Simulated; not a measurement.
Functionals compared on F on the 1x1 (0001) surface of hexagonal WC (cut with top plane W), one in a 2x2 cell, started at the site 'bridge W-W (span 2.9 Å)', in the program (plane waves, PAW). The structure was relaxed with PBE; the other rows are single points on it, each with its references at the same level. Cutoff 420 eV (500 eV for r2SCAN).

Host crystal: hexagonal WC, a metal or without a clear band gap (PBE).

Set-up: 29 atoms, 8.4 Å thick at the start under the adsorbate (thin: gaps and levels are the slab's own); mesh 6x6x1; 0.1 eV smearing; dipole correction on; 12 atoms held, the rest relaxed; symmetry of the start imposed; no spin, no spin-orbit, no U, no dispersion correction. At the end it is bonded to 3 W. In PBE it is, or lies within 0.03 eV of, the lowest of the starts that converged. These notes are the PBE run's. Adsorption energies are against ½ F2(g). A negative adsorption energy means that the adsorbate is more stable on the surface than in its reference.

| functional | adsorption energy (eV) | work function of the top face (eV) | change of the work function (eV) | rough cost of the single point |
|---|---|---|---|---|
| PBE | -3.79 | 4.40 | -0.49 | – |
| RPBE | -3.54 | 4.27 | -0.51 | about 4 core-minutes (a rough figure) |
| r2SCAN | [?] | [?] | [?] | about 7 core-minutes (a rough figure) |

Problem. What belongs in the gaps?

Solution. 
- r2SCAN, adsorption energy (eV): -4.21
- r2SCAN, work function of the top face (eV): 4.49
- r2SCAN, change of the work function (eV): -0.58

The program is an electronic-structure code.
